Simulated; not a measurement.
Migration barriers of dopant-vacancy pairs in metallic hosts: PBE bands (plane waves to 420 eV, PAW, climbing-image NEB) beside the CHGNet universal potential on its own band (it has no charge state). Forward barriers of single hops from the lowest site run, static nuclei, no finite-size correction. The rows are a random draw from the bands that converged and passed our checks of state and shape. Saddle orders were checked for a part of the study's bands only and are not shown. Vacancies start on their lattice site; split forms were not set up. Spin-orbit coupling is left out.

```csv
Defect,Route,"Hop (Å), direction in the unit cell","End over start, densest mesh run (eV)",Cell and PBE mesh,CHGNet k-points,PBE (eV)
"Zn-vacancy pair (Zn on W, W vacant) in bcc W, charge 0",Zn changes places with the vacancy (Zn-vacancy distance between ideal sites 2.76 Å throughout),"2.28 along (0.41, 0.41, 0.41)",0.00,"36 sites, 2×2×3 shifted",none,0.36
"Mg-vacancy pair (Mg on Al, Al vacant) in fcc Al, charge 0",Mg changes places with the vacancy (Mg-vacancy distance between ideal sites 2.86 Å throughout),"2.61 along (0.00, 0.46, 0.46)",0.00,"32 sites, 3×3×3 shifted",none,0.45
"Rh-vacancy pair (Rh on Cu, Cu vacant) in fcc Cu, charge 0",Rh changes places with the vacancy (Rh-vacancy distance between ideal sites 2.57 Å throughout),"2.44 along (0.00, 0.48, 0.48)",0.00,"32 sites, 2×2×2 shifted",none,0.88
"Si-vacancy pair (Si on Ru, Ru vacant) in hcp Ru, charge 0",Si changes places with the vacancy (Si-vacancy distance between ideal sites 2.66 Å throughout),"2.57 along (-0.66, -0.33, 0.48)",0.00,"36 sites, 2×2×2 shifted along c",none,0.49
"Au-vacancy pair (Au on Mo, Mo vacant) in bcc Mo, charge 0",Au changes places with the vacancy (Au-vacancy distance between ideal sites 2.74 Å throughout),"1.91 along (0.35, 0.35, 0.35)",0.00,"36 sites, 2×2×3 shifted",none,0.38
"Ir-vacancy pair (Ir on Mo, Mo vacant) in bcc Mo, charge 0",Ir changes places with the vacancy (Ir-vacancy distance between ideal sites 2.74 Å throughout),"2.68 along (0.49, 0.49, 0.49)",0.00,"36 sites, 2×2×3 shifted",none,0.82
"Hf-vacancy pair (Hf on W, W vacant) in bcc W, charge 0",Hf changes places with the vacancy (Hf-vacancy distance between ideal sites 2.76 Å throughout),"2.36 along (0.43, 0.43, 0.43)",0.00,"36 sites, 2×2×3 shifted",none,0.86
"W-vacancy pair (W on Al, Al vacant) in fcc Al, charge 0",a nearby Al jumps into the vacancy (W-vacancy distance between ideal sites 2.86 Å throughout),"2.57 along (-0.45, 0.45, 0.00)",0.00,"32 sites, 3×3×3 shifted",none,0.38
```

Task: What does CHGNet give for each row, and how does it differ from PBE over these rows?

Result: In the order of the rows: 0.36, 0.20, 0.71, 0.66, 0.49, 0.65, 0.44, 0.10 eV. Against PBE it lies higher in 2 of 8 rows and lower in 5 (differences over 0.07 eV). The mean difference is -0.13 eV (median -0.17) and the mean size 0.20 eV; the largest, -0.42 eV, is in row 7.
